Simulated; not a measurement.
Consider HfN in the rock salt structure (space group Fm-3m, No. 225; a = 4.502 Å; relaxed with 0.1 eV smearing). Axes: x, y, z lie along the cube axes.

Calculations: Kohn–Sham DFT with the PBEsol functional, run with PAW and 420 eV plane waves, scalar-relativistic without spin-orbit coupling.

Strains are applied to the cell and any free atomic positions relax.

One change was made to it. Results:

The energy goes up by 5.4 meV/atom; the pressure (mean of the normal stresses, compression positive) goes from zero to 4.6 GPa; the shortest interatomic distance drops by 0.034 Å to 2.217 Å.

Task: What was done to the base?
A) uniaxial strain ε_zz = −2.50 %
B) uniaxial strain ε_zz = −1.50 %
C) uniaxial strain ε_zz = −0.50 %
D) uniaxial strain ε_zz = −1.00 %

Result: B, uniaxial strain ε_zz = −1.50 %. For comparison, the energy relative to the base in the other runs: uniaxial strain ε_zz = −1.00 % gives +2.3 meV/atom; uniaxial strain ε_zz = −0.50 % gives +0.6 meV/atom; uniaxial strain ε_zz = −2.50 % gives +16 meV/atom.

Whether these cells are dynamically stable was not tested. The final runs are not spin-polarised. An odd electron count without spin: HfN.
